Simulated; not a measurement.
# Zone-centre phonon calculation of MgB2 (P1, 3 atoms in the cell) at several settings

```
MgB2
1.0
    3.06276     0.00000     0.00000
   -1.53138     2.65243     0.00000
    0.00000     0.00000     3.52087
Mg B
1 2
Cartesian
  0.00569  -0.01190   0.02077
  1.52847   0.89325   1.75696
 -0.00278   1.77107   1.74314
```

Base: PBEsol, default PAW files made with PBE. Its settings: basis.ecutwfc = 420 eV; kpoints.mp_grid.grid = 8 8 6; hamiltonian.xc = pbesol; hamiltonian.pseudopotentials = {kind: paw} (the program's default PAW files); scf.occupations.method = cold; scf.occupations.width = 0.272 eV. Starting volume 9.53 Å³ per atom.

Each line gives the change from the base single point and the result:

- scf.convergence.dr2_threshold: default (1e-07 eV) → 0.0001 eV; phonons.method: default → dfpt: zone-centre frequencies (cm⁻¹; negative means imaginary) 0, 0, 0, 334, 335, 401, 466, 500, 688.
- phonons.method: default → dfpt (the default scf.convergence.dr2_threshold is 1e-11 eV in this phonon run): zone-centre frequencies (cm⁻¹; negative means imaginary) 0, 0, 0, 334, 335, 401, 466, 500, 688.

The starting cell comes from a database of computed structures (which also holds hypothetical and non-ambient phases and stackings), without a prior relaxation at this level. Its atoms were displaced at random from the sites of space group no. 191.

The frequencies belong to this unrelaxed cell with displaced atoms, which splits modes that are degenerate in the ideal crystal. MgB2 is a metal, so LO-TO splitting does not arise. Its in-plane boron stretching modes couple strongly to the electrons and are sensitive to k-mesh and smearing, which both rows share.

Left out of this page: 1 run of the series outside the window shown, repeating another row's setting, or not comparable.

Keys are those of the program.
